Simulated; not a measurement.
Consider a periodic stack without vacuum, cubic SrTiO3 (0 0 1) on wurtzite ZnO (1 1 0) (film strained to the substrate, started from cuts of the bulks and a machine-learned relaxation; slabs Zn16O16 and Sr6Ti6O18, which can lie off the formulas): substrate slab Zn16O16, film Sr6Ti6O18, surface cells [[0, 1], [-1, 0]] and [[-1, 1], [-1, -1]], film strained by -4.9 and +2.0 %, outermost planes OZn/OZn and OTi/OSr as cut, which need not be the usual terminations and can put a slab off its formula. Its start:

```yaml
crystal:
  lattice:
    - [5.67947, 0.00100, -0.20408]
    - [0.00052, 5.29311, 0.24137]
    - [0.92667, -1.42879, 25.18630]
  atoms:
    - { symbol: Zn, position: [0.82739, 0.65644, 0.04049] }
    - { symbol: Zn, position: [0.49307, 0.15645, 0.04057] }
    - { symbol: O, position: [0.82137, 0.03020, 0.04307] }
    - { symbol: O, position: [0.49970, 0.52997, 0.04298] }
    - { symbol: Zn, position: [0.33140, 0.65581, 0.10548] }
    - { symbol: Zn, position: [0.99108, 0.15597, 0.10524] }
    - { symbol: O, position: [0.32463, 0.03502, 0.10410] }
    - { symbol: O, position: [0.99763, 0.53517, 0.10368] }
    - { symbol: Zn, position: [0.83001, 0.65830, 0.16933] }
    - { symbol: Zn, position: [0.49469, 0.15835, 0.16932] }
    - { symbol: O, position: [0.82765, 0.03713, 0.17071] }
    - { symbol: O, position: [0.49672, 0.53707, 0.17049] }
    - { symbol: Zn, position: [0.33034, 0.66135, 0.23527] }
    - { symbol: Zn, position: [0.99615, 0.16134, 0.23507] }
    - { symbol: O, position: [0.32942, 0.04039, 0.23465] }
    - { symbol: O, position: [0.99668, 0.54045, 0.23430] }
    - { symbol: Zn, position: [0.83089, 0.66433, 0.29939] }
    - { symbol: Zn, position: [0.49729, 0.16425, 0.29934] }
    - { symbol: O, position: [0.83054, 0.04346, 0.30034] }
    - { symbol: O, position: [0.49725, 0.54345, 0.30014] }
    - { symbol: Zn, position: [0.33130, 0.66752, 0.36533] }
    - { symbol: Zn, position: [0.99807, 0.16747, 0.36518] }
    - { symbol: O, position: [0.33074, 0.04607, 0.36433] }
    - { symbol: O, position: [0.99820, 0.54612, 0.36411] }
    - { symbol: Zn, position: [0.83121, 0.67249, 0.42857] }
    - { symbol: Zn, position: [0.49874, 0.17240, 0.42856] }
    - { symbol: O, position: [0.82959, 0.04945, 0.43038] }
    - { symbol: O, position: [0.50001, 0.54950, 0.43032] }
    - { symbol: Zn, position: [0.34757, 0.66867, 0.49699] }
    - { symbol: Zn, position: [0.98248, 0.16845, 0.49690] }
    - { symbol: O, position: [0.32169, 0.05337, 0.49084] }
    - { symbol: O, position: [0.00804, 0.55345, 0.49080] }
    - { symbol: Sr, position: [0.91781, 0.10497, 0.64558] }
    - { symbol: Sr, position: [0.40915, 0.60539, 0.64549] }
    - { symbol: Ti, position: [0.90291, 0.60338, 0.56544] }
    - { symbol: Ti, position: [0.42585, 0.10381, 0.56553] }
    - { symbol: O, position: [0.60454, 0.75397, 0.55566] }
    - { symbol: O, position: [0.20937, 0.35743, 0.57525] }
    - { symbol: O, position: [0.12037, 0.85697, 0.57541] }
    - { symbol: O, position: [0.72541, 0.25365, 0.55565] }
    - { symbol: O, position: [0.86609, 0.58345, 0.64398] }
    - { symbol: O, position: [0.46195, 0.08395, 0.64399] }
    - { symbol: Sr, position: [0.91615, 0.09965, 0.80122] }
    - { symbol: Sr, position: [0.40651, 0.59967, 0.80117] }
    - { symbol: Ti, position: [0.90685, 0.60093, 0.72311] }
    - { symbol: Ti, position: [0.41560, 0.10124, 0.72313] }
    - { symbol: O, position: [0.65154, 0.83007, 0.72845] }
    - { symbol: O, position: [0.17644, 0.35493, 0.71844] }
    - { symbol: O, position: [0.15203, 0.85441, 0.71839] }
    - { symbol: O, position: [0.67651, 0.32965, 0.72852] }
    - { symbol: O, position: [0.93303, 0.59872, 0.80179] }
    - { symbol: O, position: [0.39291, 0.09838, 0.80169] }
    - { symbol: Sr, position: [0.91978, 0.10974, 0.95291] }
    - { symbol: Sr, position: [0.40084, 0.60961, 0.95297] }
    - { symbol: Ti, position: [0.91119, 0.60468, 0.88143] }
    - { symbol: Ti, position: [0.41001, 0.10466, 0.88148] }
    - { symbol: O, position: [0.66241, 0.85423, 0.87926] }
    - { symbol: O, position: [0.16408, 0.35579, 0.88118] }
    - { symbol: O, position: [0.15990, 0.85590, 0.88122] }
    - { symbol: O, position: [0.66150, 0.35392, 0.87926] }
    - { symbol: O, position: [0.91616, 0.60301, 0.96056] }
    - { symbol: O, position: [0.40653, 0.10257, 0.96070] }
```

The start was prepared with a machine-learned potential and four earlier steps of this relaxation, so that it already lies close to the relaxed structure. The result is one local minimum, with the in-plane cell held and forces under 0.04 eV/Å; the film can end far from its bulk form.

These are PBE (plane waves to 420 eV, PAW) values and carry that method's errors. No spin–orbit coupling; the runs are not spin-polarised; PBE gaps are too small against experiment. Its k-point mesh 4×5×1, Fermi–Dirac width 0.05 eV.

The relaxed interface, with the commonest kinds of contact:

interface area: 30.1 Å²
period: 25.23 Å
heights between the nearest atoms of the two slabs at the two interfaces: 1.47 and 2.01 Å
Sr–Zn contacts across the interfaces within 1.22 times the sum of covalent radii: 8, mean 3.51 Å
O–Zn contacts across the interfaces within 1.22 times the sum of covalent radii: 4, mean 2.10 Å
Ti–Zn contacts across the interfaces within 1.22 times the sum of covalent radii: 4, mean 3.00 Å
O–Sr contacts across the interfaces within 1.22 times the sum of covalent radii: 2, mean 2.39 Å
O–Ti contacts: also present, between the film's OTi face and the oxygen of ZnO
two interfaces: unlike
